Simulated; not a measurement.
A calculation on chalcopyrite LiInTe2 returned lattice constant a 6.454 Å, lattice parameter c 12.624 Å, equilibrium volume per atom 32.87 Å³/atom, bulk modulus 27.1 GPa, cohesive energy 3.00 eV/atom, band gap 1.95 eV.

For reference: equilibrium volume per atom 31.88 Å³/atom (measured, temperature not stated, not corrected to a static lattice, from a published cell, pressure not stated; as tabulated in Ma and Brik (2014), arXiv:1410.7489).

Which level of theory produced these numbers?
A) r²SCAN-D4
B) rVV10
C) PBE-D4
D) RPBE

A, r²SCAN-D4

The others give: RPBE 6.640 Å, 12.975 Å, 35.76 Å³/atom, 20.9 GPa, 2.53 eV/atom, 1.39 eV; PBE-D4 6.374 Å, 12.653 Å, 32.13 Å³/atom, 27.7 GPa, 3.09 eV/atom, 1.52 eV; rVV10 6.476 Å, 12.857 Å, 33.70 Å³/atom, 25.8 GPa, 3.08 eV/atom, 1.22 eV.

Unless a cell is named, each level is at its own relaxed cell (PBE-D4 32.13, r²SCAN-D4 32.87, RPBE 35.77, rVV10 33.69 Å³/atom).

Spin–orbit coupling is included only where a level's name says +SOC; with heavier elements it mostly lowers gaps and can invert bands. Density-functional gaps are differences of (generalised) Kohn–Sham levels.

Caveats: RPBE's cell is over a tenth larger than the published one, though the structure is the same; RPBE tends to make solids too large and too soft. The program's density-functional and Hartree–Fock values are scalar-relativistic unless marked +SOC, with PAW data made under PBE.
